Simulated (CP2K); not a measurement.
# Predicting one run from its neighbours: the energy against the mesh, GaAs (R3m, 2 atoms in the cell)

```
GaAs
1.0
    4.01513     0.00000     0.00000
    2.00757     3.47720     0.00000
    2.00757     1.15907     3.27834
Ga As
1 1
Direct
  0.00508   0.00508   0.00508
  0.25000   0.25000   0.25000
```

Method of the run: PBEsol, GPW, DZVP-MOLOPT-SR-GTH basis, GTH-PBE potentials (GTH_POTENTIALS) run with CP2K 2026.2.

Base settings: CUTOFF = 600 Ry; REL_CUTOFF = 50 Ry; SMEAR/METHOD = FERMI_DIRAC; ELECTRONIC_TEMPERATURE = 232.09 K; KPOINTS/SCHEME = MONKHORST-PACK 3 3 3; XC_FUNCTIONAL = PBE:PBESOL; Ga/BASIS_SET = DZVP-MOLOPT-SR-GTH-q13; Ga/POTENTIAL = GTH-PBE-q13; As/BASIS_SET = DZVP-MOLOPT-SR-GTH-q5; As/POTENTIAL = GTH-PBE-q5.

The last step of the ladder, which sets the zero, is KPOINTS/SCHEME = MONKHORST-PACK 16 16 16. The even meshes, this one included, were run with GAMMA_CENTERED = T; the odd ones contain Γ anyway.

The starting cell has typed, rounded lattice constants, without a prior relaxation at this level. Its lattice was rescaled by up to half a per cent. One atom was moved a little off its site on purpose. Values carry the incompleteness of an atom-centred basis. The potentials were made for another functional than the one used.

In a gapped crystal the sum over the mesh converges exponentially with the size of the supercell that the mesh stands for: ln(ΔF) = a + b·N.

```
KPOINTS/SCHEME           divisions along the first axis  F less the last step's (meV/atom)  ln of it
-----------------------  ------------------------------  ---------------------------------  --------
MONKHORST-PACK 8 8 8                                  8                               3.00     1.099
MONKHORST-PACK 9 9 9                                  9                               1.51     0.412
MONKHORST-PACK 10 10 10                              10                                  ?         ?
MONKHORST-PACK 11 11 11                              11                               0.43    -0.844
MONKHORST-PACK 12 12 12                              12                               0.23    -1.470
```

Task: Fit the line to the 4 rows given and predict the withheld one.

Result: Means: x̄ = 10.000, ȳ = -0.20075. Σ(x − x̄)(y − ȳ) = -6.394 and Σ(x − x̄)² = 10.00, so b = -0.6394 and a = ȳ − b·x̄ = 6.1932; each further division cuts the miss by a factor of 1.9. The largest residual of the fitted rows is 0.027. At x = 10 the line gives -0.201, that is 0.82 meV/atom. The run gave 0.79 meV/atom, a miss of 0.03 meV/atom (4 %). The table is a window of a longer ladder. The rows were chosen because the form fits them, the withheld one included, so this shows the method and is no test of the form.

Left out of this page: 7 runs of the series outside the window shown, repeating another row's setting, or not comparable.
